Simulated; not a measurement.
Start from MnIr (space group P4/mmm, No. 123; ferromagnetic).

```
CELL_PARAMETERS angstrom
      2.62271     0.00000     0.00000
      0.00000     2.62271     0.00000
      0.00000     0.00000     3.61409
ATOMIC_POSITIONS crystal
  Mn 0.50000 0.50000 0.50000
  Ir 0.00000 0.00000 0.00000
```

Computed with PBEsol, no spin-orbit coupling.

Each order is relaxed in cell and atoms; arrows give the starting signs on the magnetic atoms.

One change was made to it. Results:

```csv
quantity,base,after
shortest interatomic distance,2.589 Å,2.595 Å
energy relative to the base (σ→0) (to 0.01 eV only: unlike meshes or grids),0.00 eV/atom,-0.06 eV/atom
```

Question: Name the change that was made.
(A) ↑↓ start, q = (1/2, 1/2, 0), 4 atoms
(B) ↑↓ start, q = (0, 1/2, 0), 4 atoms
(C) non-magnetic
(D) ↑↓ start, q = (1/2, 1/2, 1/2), 4 atoms

Answer: D, ↑↓ start, q = (1/2, 1/2, 1/2), 4 atoms. For comparison, the energy relative to the base in the other runs: ↑↓ start, q = (0, 1/2, 0), 4 atoms gives -0.01 eV/atom; non-magnetic gives +0.02 eV/atom; ↑↓ start, q = (1/2, 1/2, 0), 4 atoms gives -0.15 eV/atom.

The magnetic state is the one reached from the starting moments; the real material's order can differ, and small cells can't hold many antiferromagnetic ones. Stability against distortions was not tested. Spin-polarised in the final run: ↑↓ start, q = (1/2, 1/2, 1/2), 4 atoms, base, ↑↓ start, q = (0, 1/2, 0), 4 atoms and ↑↓ start, q = (1/2, 1/2, 0), 4 atoms; the other runs are not.
